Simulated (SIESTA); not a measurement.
**Input and output of a self-consistent single point for a (111) slab of NiSi2 (cut from a parent of space group no. 225; 6 atoms in the cell) (SIESTA)**

Computed with GGA PBE, numerical atomic orbitals DZP, PseudoDojo PBE standard norm-conserving potentials (rewritten from UPF to PSML) in SIESTA.

Input:

```
# files in the folder: Ni.psml Si.psml (PseudoDojo PBE standard)
SystemName  NiSi2
SystemLabel NiSi2

NumberOfAtoms                6
NumberOfSpecies              2
%block ChemicalSpeciesLabel
  1 28 Ni
  2 14 Si
%endblock ChemicalSpeciesLabel
LatticeConstant              1.0 Ang
%block LatticeVectors
     3.813971000    0.000000000    0.000000000
     1.906986000    3.302996000    0.000000000
     0.000000000    0.000000000   18.671090000
%endblock LatticeVectors
AtomicCoordinatesFormat      ScaledCartesian
%block AtomicCoordinatesAndAtomicSpecies
     0.000000000    0.000000000    7.778488121  1
     1.906983760    1.100997566   10.892601879  1
     3.813973240    2.201998434    6.999997023  2
     1.906983760    1.100997566    8.556997889  2
     0.000000000    0.000000000   10.114092111  2
     3.813973240    2.201998434   11.671092977  2
%endblock AtomicCoordinatesAndAtomicSpecies

XC.functional                GGA
XC.authors                   PBE
PAO.BasisSize                DZP
PAO.EnergyShift              0.01 Ry
MeshCutoff                   300 Ry
%block kgrid.MonkhorstPack
    5   0   0  0.0
    0   5   0  0.0
    0   0   1  0.0
%endblock kgrid.MonkhorstPack
OccupationFunction           MP
OccupationMPOrder            0
ElectronicTemperature        100.0 meV

MaxSCFIterations             150
SCF.Mixer.Method             Broyden
SCF.Mixer.Weight             0.1
SCF.Mixer.History            6
SCF.DM.Tolerance             1.0E-04
Diag.ParallelOverK           true
WriteForces                  true
Charge.Mulliken              end
```

The program printed (abridged):

```
reinit: Reading from file input.fdf

reinit: System Name: NiSi2
reinit: System Label: NiSi2

coor:   Atomic-coordinates input format  =     Cartesian coordinates
coor:                                          (in units of alat)

siesta: Atomic coordinates (Bohr) and species
siesta:      0.00000   0.00000  14.69921  1        1
siesta:      3.60368   2.08058  20.58403  1        2
siesta:      7.20736   4.16117  13.22808  2        3
siesta:      3.60368   2.08058  16.17038  2        4
siesta:      0.00000   0.00000  19.11286  2        5
siesta:      7.20736   4.16117  22.05517  2        6

siesta: System type = slab

initatomlists: Number of atoms, orbitals, and projectors:      6    90   108

siesta: ******************** Simulation parameters ****************************
redata: Spin configuration                          = none
redata: Time-Reversal Symmetry                      = T
redata: Number of Atomic Species                    =        2
redata: Mesh Cutoff                                 =   300.0000 Ry
redata: Net charge of the system                    =     0.0000 |e|
redata: Min. number of SCF Iter                     =        0
redata: Max. number of SCF Iter                     =      150
redata: SCF convergence failure will abort job
redata: SCF mix quantity                            = Hamiltonian
redata: Mix DM or H after convergence               =   F
redata: Recompute H after scf cycle                 =   F
redata: Mix DM in first SCF step                    =   T
redata: No kicks to SCF
redata: DM Mixing Weight for Kicks                  =     0.5000
redata: Require Harris convergence for SCF          =   F
redata: Harris energy tolerance for SCF             =     0.000100 eV
redata: Require DM convergence for SCF              =   T
redata: DM tolerance for SCF                        =     0.000100
redata: Require EDM convergence for SCF             =   F
   [... lines left out ...]
diag: Used triangular part                          = Lower
diag: Absolute tolerance                            =  0.100E-15
diag: Orthogonalization factor                      =  0.100E-05
diag: Memory factor                                 =  1.0000

superc: Internal auxiliary supercell:     7 x     7 x     1  =      49
superc: Number of atoms, orbitals, and projectors:    294   4410   5292

                        Single-point calculation

superc: Internal auxiliary supercell:     7 x     7 x     1  =      49
superc: Number of atoms, orbitals, and projectors:    294   4410   5292

outcell: Unit cell vectors (Ang):
        3.813971    0.000000    0.000000
        1.906986    3.302996    0.000000
        0.000000    0.000000   18.671090

outcell: Cell vector modules (Ang)   :    3.813971    3.813971   18.671090
outcell: Cell angles (23,13,12) (deg):     90.0000     90.0000     60.0000
outcell: Cell volume (Ang**3)        :    235.2096
new_DM -- step:     1
Initializing Density Matrix...

Attempting to read DM from file... Failed...
DM filled with atomic data:

InitMesh: MESH = 36 x 36 x 200 = 259200
InitMesh: Mesh cutoff (required, used) =   300.000   317.119 Ry

stepf: Methfessel-Paxton step function
       Using Hermite-Gauss polynomials of order  0
        iscf     Eharris(eV)        E_KS(eV)     FreeEng(eV)     dDmax    Ef(eV) dHmax(eV)
   scf:    1    -9356.600224    -9517.402091    -9517.424945  1.675343 -2.548186 45.783518
   scf:    2    -9602.293575    -9588.547683    -9588.572084  0.376709 -4.101920  1.928292
   scf:    3    -9589.223336    -9588.953548    -9588.973115  0.023970 -4.089825  0.910076
   scf:    4    -9589.128542    -9589.077528    -9589.099139  0.026651 -4.062810  0.368336
   scf:    5    -9589.040024    -9589.097647    -9589.120170  0.073548 -4.085934  0.657493
   scf:    6    -9589.091977    -9589.094830    -9589.117357  0.000553 -4.086124  0.670749
   [... 12 lines left out ...]
   scf:   19    -9589.145259    -9589.145259    -9589.167523  0.000044 -4.115400  0.001329
   scf:   20    -9589.145259    -9589.145259    -9589.167523  0.000025 -4.115402  0.001258
   scf:   21    -9589.145259    -9589.145259    -9589.167523  0.000018 -4.115410  0.001315
   scf:   22    -9589.145259    -9589.145259    -9589.167523  0.000017 -4.115417  0.001230
   scf:   23    -9589.145259    -9589.145259    -9589.167523  0.000014 -4.115426  0.000978
SCF Convergence by DM+H criterion
max |DM_out - DM_in|         :     0.0000139478
max |H_out - H_in|      (eV) :     0.0009784787
SCF cycle converged after 23 iterations

Using DM_out to compute the final energy and forces

siesta: E_KS(eV) =            -9589.1453

siesta: E_KS - E_eggbox =     -9589.1453

siesta: Atomic forces (eV/Ang):
     1   -0.000033   -0.000020    0.121663
     2    0.000056    0.000032   -0.121651
     3    0.000291    0.000167    0.159810
     4   -0.000399   -0.000229   -0.250662
     5    0.000368    0.000211    0.250340
     6   -0.000324   -0.000186   -0.159488
   Tot   -0.000040   -0.000024    0.000013
   Max    0.250662
   Res    0.106999    sqrt( Sum f_i^2 / 3N )
   Max    0.250662    constrained

Stress tensor Voigt[x,y,z,yz,xz,xy] (kbar):       11.57       11.68        4.96        0.00        0.01       -0.10
(Free)E + p*V (eV/cell)    -9590.5482
Target enthalpy (eV/cell)    -9589.1675

siesta: Program's energy decomposition (eV):
siesta: Ebs     =     -1563.464935
siesta: Eions   =     12351.059233
siesta: Ena     =       935.358807
siesta: Ekin    =      4470.265468
siesta: Enl     =     -1380.283014
siesta: Eso     =         0.000000
siesta: Edftu   =         0.000000
siesta: DEna    =        70.224633
siesta: DUscf   =         1.896613
siesta: DUext   =         0.000000
siesta: Ex      =     -1254.200165
siesta: Ec      =       -81.348369
siesta: Exc     =     -1335.548534
siesta: Eharris =     -9589.145259
siesta: Etot    =     -9589.145259
siesta: FreeEng =     -9589.167523

siesta: Atomic forces (eV/Ang):
siesta:      1   -0.000033   -0.000020    0.121663
siesta:      2    0.000056    0.000032   -0.121651
siesta:      3    0.000291    0.000167    0.159810
siesta:      4   -0.000399   -0.000229   -0.250662
siesta:      5    0.000368    0.000211    0.250340
siesta:      6   -0.000324   -0.000186   -0.159488
siesta: ----------------------------------------
siesta:    Tot   -0.000040   -0.000024    0.000013

siesta: Stress tensor (static) (eV/Ang**3):
siesta:     0.007223   -0.000060    0.000003
siesta:    -0.000060    0.007293    0.000002
siesta:     0.000003    0.000002    0.003094

   [... lines left out ...]
siesta: Cell volume =        235.209634 Ang**3
siesta:          -9.40442665         -7.73449835  kBar
   [... lines left out ...]
               4px     3dxy    3dyz    3dz2    3dxz    3dx2-y2 3dxy    3dyz
               3dz2    3dxz    3dx2-y2
   1 17.631   1.964  -0.069   0.127   2.012   2.011   2.012   0.402   0.338
              0.402   1.784   1.842   1.736   1.842   1.784  -0.116  -0.116

             -0.092  -0.116  -0.116
   2 17.631   1.964  -0.069   0.127   2.012   2.011   2.012   0.402   0.338
              0.402   1.784   1.842   1.736   1.842   1.784  -0.116  -0.116

             -0.092  -0.116  -0.116

Species: Si
Atom  Qatom  Qorb
               3s      3s      3py     3pz     3px     3py     3pz     3px
               3Pdxy   3Pdyz   3Pdz2   3Pdxz   3Pdx2-y2
   3  4.238   1.181   0.228   0.731   0.692   0.731   0.101   0.033   0.101
              0.109   0.086   0.047   0.086   0.109
   4  4.131   1.007   0.216   0.371   0.370   0.371   0.351   0.302   0.351
   [... 5 lines left out ...]

mulliken: Qtot =       52.000

Mulliken Atomic Populations:
Atom #   charge [q] valence [e]  Species
     1     0.368750   17.631250  Ni
     2     0.368737   17.631263  Ni
     3    -0.237512    4.237512  Si
     4    -0.131223    4.131223  Si
     5    -0.131225    4.131225  Si
     6    -0.237527    4.237527  Si
 Total    -0.000000

siesta: Electric dipole (a.u.)  =   -0.000000   -0.000000   -0.000123
siesta: Electric dipole (Debye) =   -0.000000   -0.000000   -0.000313
```

The run converged in 23 iterations.

The starting cell has typed, rounded lattice constants, without a prior relaxation at this level. The slab is cut from that crystal, and its faces are unrelaxed. Its lattice was rescaled by up to half a per cent. Spin polarisation is off. Values carry the incompleteness of an atom-centred basis.

Cost on one core of a shared machine: roughly 30 s.
